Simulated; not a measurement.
For BaTiO₃ (R3m, No. 160, 5 atoms in the primitive cell; a and c are those of the hexagonal cell; start mp-5020), PBEsol (PAW) gives:

```
Quantity              Result
-------------------  -------
lattice parameter a  5.635 Å
c axis length        6.926 Å
```

Task: What does r²SCAN+rVV10 (PAW) give for the same quantities?

Result: 
- lattice constant a: 5.655 Å (rises by 0.4 %)
- lattice parameter c: 6.954 Å (grows by 0.4 %)

Changes are worked out from the printed values.

Unless a cell is named, each level is at its own relaxed cell (PBEsol 12.70, r²SCAN+rVV10 12.84 Å³/atom).

Caveats: the relaxation could not lower the start's symmetry, so the cell can be a saddle point above a distorted one (PBEsol, r²SCAN+rVV10). The program's density-functional and Hartree–Fock values are scalar-relativistic unless marked +SOC, with PAW data made under PBE.

A start named mp-… is a Materials Project structure, which need not be a measured phase.
